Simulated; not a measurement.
The reference is TiC in the rock salt structure (space group Fm-3m, No. 225; a = 4.293 Å; relaxed with 0.1 eV smearing). Axes: x, y, z lie along the cube axes.

Calculations: PBEsol (PAW, without spin-orbit coupling).

Base values:

* **Shortest interatomic distance**: 214.7 pm

Modification: biaxial strain −1.78 %, plane normal [111] (Cartesian); in-plane vectors clamped, the third vector and the atoms free.

Q: What does the calculation give for the shortest interatomic distance after the change?

A: The shortest interatomic distance decreases by 1.8 pm, from 214.7 pm to 212.9 pm.

Q: What does the calculation give for the ratio −ε⊥/ε∥ after the change?

A: The ratio −ε⊥/ε∥ amounts to 0.61.

Each relaxation kept the symmetry of its starting cell; stability was not tested. No spin polarisation for TiC.
